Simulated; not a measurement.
Structure of beta Si3N4, O on a N site (periodic cell): The frame is taken from a snapshot of dynamics held at 800 K (mean kinetic temperature of the stretch 794 K), run with the CHGNet potential and a short-range wall. The name is that of the starting crystal, which the dynamics can distort; the cell is held at a set size, which can lie a per cent or two off the relaxed lattice, and any defect was built in by hand and is neutral. The stretch lasted under a few ps.

```
CELL_PARAMETERS angstrom
      7.77470     0.00000     0.00000
      0.00000    13.46617     0.00000
      0.00000     0.00000     8.90695
ATOMIC_POSITIONS crystal
  Si 0.31773 0.08455 0.25682
  Si 0.02105 0.20866 0.08467
  Si 0.70100 0.11836 0.25821
  Si 0.18835 0.41085 0.08427
  Si 0.77966 0.38178 0.08903
  Si 0.46708 0.29682 0.25243
  N  0.48762 0.16236 0.25740
  N  0.00284 0.33255 0.07622
  N  0.13602 0.16790 0.25338
  N  0.83054 0.15342 0.09386
  N  0.18188 0.47652 0.24898
  N  0.38844 0.35403 0.08830
  N  0.30175 0.01721 0.09378
  N  0.69350 0.34371 0.25854
  Si 0.83030 0.58384 0.25066
  Si 0.53192 0.68998 0.07348
  Si 0.19700 0.61715 0.25509
  Si 0.69124 0.90637 0.07444
  Si 0.28964 0.88247 0.07777
  Si 0.96997 0.79904 0.24966
  N  0.00537 0.67413 0.25065
  N  0.50420 0.83003 0.07916
  N  0.63504 0.64660 0.24757
  N  0.31510 0.64558 0.07912
  N  0.67873 0.98343 0.24097
  N  0.86653 0.83994 0.08794
  N  0.82072 0.51782 0.08393
  N  0.17935 0.85582 0.25653
  Si 0.31687 0.09198 0.60114
  Si 0.02503 0.19446 0.41816
  Si 0.70566 0.10711 0.58935
  Si 0.19247 0.39927 0.41418
  Si 0.79648 0.38445 0.41070
  Si 0.46589 0.30422 0.59184
  N  0.50148 0.16968 0.57010
  N  0.99916 0.33069 0.42528
  N  0.13239 0.16316 0.58746
  N  0.81903 0.14793 0.41663
  N  0.18947 0.48798 0.57893
  N  0.37222 0.33853 0.42161
  N  0.31440 0.02357 0.42729
  N  0.68757 0.35288 0.57478
  Si 0.83615 0.58068 0.58345
  Si 0.51651 0.69676 0.39696
  Si 0.20429 0.62940 0.58300
  Si 0.65931 0.90798 0.41227
  Si 0.29163 0.89672 0.41403
  Si 0.96870 0.80534 0.58384
  N  0.98745 0.67194 0.60681
  N  0.48727 0.83070 0.40972
  N  0.64144 0.66757 0.57289
  N  0.30621 0.65509 0.41508
  N  0.66104 0.98434 0.58587
  N  0.86504 0.83859 0.40985
  N  0.81998 0.51137 0.41300
  N  0.18197 0.84521 0.57516
  Si 0.31914 0.09137 0.92182
  Si 0.04138 0.18577 0.75456
  Si 0.71911 0.11848 0.93231
  Si 0.17227 0.42096 0.74540
  Si 0.79380 0.38272 0.74283
  Si 0.46711 0.31192 0.91721
  N  0.49875 0.17344 0.89479
  O  0.01618 0.32719 0.74341
  N  0.13504 0.17152 0.92227
  N  0.81315 0.15532 0.75428
  N  0.17476 0.48423 0.90646
  N  0.35168 0.33770 0.76362
  N  0.30392 0.01443 0.75702
  N  0.68080 0.36188 0.90619
  Si 0.82237 0.58998 0.91279
  Si 0.53226 0.71004 0.73904
  Si 0.20653 0.61259 0.91032
  Si 0.69172 0.91743 0.74242
  Si 0.29320 0.87818 0.75290
  Si 0.97132 0.79120 0.91996
  N  0.00025 0.66529 0.90847
  N  0.50174 0.83709 0.76933
  N  0.63326 0.65879 0.91180
  N  0.32867 0.64465 0.73750
  N  0.72109 0.98397 0.91285
  N  0.85769 0.83796 0.75221
  N  0.82065 0.50915 0.76018
  N  0.18119 0.84457 0.92260
```

Calculation: PBE, scalar-relativistic without spin-orbit coupling (plane waves to 420 eV, PAW). Sampling: a 2×2×2 Γ-centred mesh; Fermi-Dirac width 0.02 eV; collinear spin, started from a total moment of 1 μB (the moments died out).

Q: What static pressure (without the ions' kinetic part) does the frame have on this sampling and cutoff?

A: -7.10 GPa

Q: List the forces that the calculation returns.

A: 
```tsv
atom	Fx	Fy	Fz
Si1	-1.92	0.86	-0.14
Si2	2.91	-0.82	1.30
Si3	0.50	-1.68	-1.02
Si4	-1.61	0.86	-0.84
Si5	2.39	1.80	-2.06
Si6	1.17	-0.52	0.65
N7	2.31	2.70	-0.97
N8	-0.74	1.66	0.13
N9	0.02	-0.14	-0.35
N10	-3.47	-1.14	0.01
N11	-0.04	2.21	0.98
N12	-0.25	-1.23	-0.17
N13	0.64	-0.81	-2.23
N14	-2.68	-0.84	-2.16
Si15	-0.24	0.43	-0.35
Si16	-1.25	1.65	1.63
Si17	2.30	-2.01	-1.64
Si18	-3.10	2.54	0.78
Si19	1.16	0.57	2.94
Si20	1.21	1.89	0.69
N21	-2.25	-1.88	0.00
N22	-0.07	-0.81	0.03
N23	-1.86	2.07	-0.96
N24	-0.09	-0.26	0.36
N25	-0.18	0.35	1.12
N26	2.95	-3.08	-1.15
N27	0.02	-1.05	-0.31
N28	-0.21	-0.16	-1.77
Si29	1.60	-0.11	-1.79
Si30	0.12	1.98	-0.32
Si31	-0.28	3.98	-0.70
Si32	-4.01	4.17	0.28
Si33	1.16	-0.46	2.11
Si34	1.80	-1.56	0.18
N35	-0.50	0.07	1.59
N36	1.16	-1.23	-0.30
N37	0.08	-0.23	-0.64
N38	-0.94	-1.08	1.57
N39	-0.75	-0.31	-0.33
N40	2.11	-1.56	-0.42
N41	-0.12	-1.22	0.35
N42	-1.09	-0.22	1.80
Si43	-2.74	0.96	0.35
Si44	1.72	0.49	2.78
Si45	-0.72	-2.40	-0.23
Si46	2.56	0.96	-1.23
Si47	-1.28	-2.17	0.22
Si48	-0.79	-1.25	-0.61
N49	2.22	0.10	-1.69
N50	0.40	-0.32	0.23
N51	-0.66	-0.20	-0.06
N52	0.27	-0.41	-0.82
N53	0.65	-1.14	-1.89
N54	-1.25	0.46	1.80
N55	0.73	1.35	0.66
N56	0.71	1.05	1.73
Si57	0.31	-0.13	0.36
Si58	-2.99	1.69	-0.20
Si59	-1.57	-0.51	-2.42
Si60	1.50	-1.15	-1.34
Si61	-0.19	-0.30	-0.05
Si62	2.23	-2.31	0.01
N63	0.52	-0.36	2.36
O64	-1.78	0.64	0.25
N65	0.73	-1.06	0.68
N66	1.66	-0.56	0.00
N67	0.19	0.36	2.54
N68	0.01	0.65	-2.89
N69	0.14	-0.29	0.57
N70	-0.63	-1.44	1.91
Si71	-0.78	-1.99	1.15
Si72	0.47	-2.02	0.02
Si73	1.36	0.38	-0.13
Si74	-1.91	-0.60	3.15
Si75	-1.03	1.22	-0.38
Si76	-0.33	2.13	-0.24
N77	0.18	0.35	0.67
N78	0.80	-0.05	-1.63
N79	0.28	0.54	-1.47
N80	-0.03	1.26	2.35
N81	-1.42	1.08	0.56
N82	2.47	-1.35	-0.45
N83	0.82	1.19	-2.68
N84	-0.80	-0.22	-1.82
```
(forces in eV/Å)
